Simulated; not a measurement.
**What biaxial strain −1.67 %, plane normal [111], relaxed out of plane does to SnTe**

Consider SnTe in the rock salt structure (space group Fm-3m, No. 225; a = 6.4093 Å). Axes: x, y, z lie along the cube axes.

The change: compressive biaxial strain of 1.67 % in the plane normal to [111], as in epitaxy on a mismatched substrate; the out-of-plane cell vector and the atoms relax.

Method: Kohn–Sham DFT with the PBE functional, run with PAW and 420 eV plane waves, without spin-orbit coupling. k-mesh 13×13×13 (Γ-centred); smearing 0.05 eV (Fermi–Dirac).

The volume per atom shrinks by 0.57 Å³ (32.91 Å³ → 32.34 Å³) and the shortest interatomic distance shrinks by 0.018 Å, from 3.205 Å to 3.187 Å. The energy grows by 3.8 meV/atom and the band gap becomes zero (base: 0.05 eV). The out-of-plane strain is +1.63 % (rough) and the mean in-plane stress (compression positive) amounts to +1.1 GPa (rough).

Without a gap, meshes like the base's 13×13×13 leave anisotropic stresses uncertain by several tenths of a GPa, and small strain energies with them. Spin-orbit coupling, missing from the scalar runs, can matter with Te. Whether these cells are dynamically stable was not tested. All final runs are without spin polarisation. A zero or small gap of SnTe can be the functional's error rather than a property of the material.
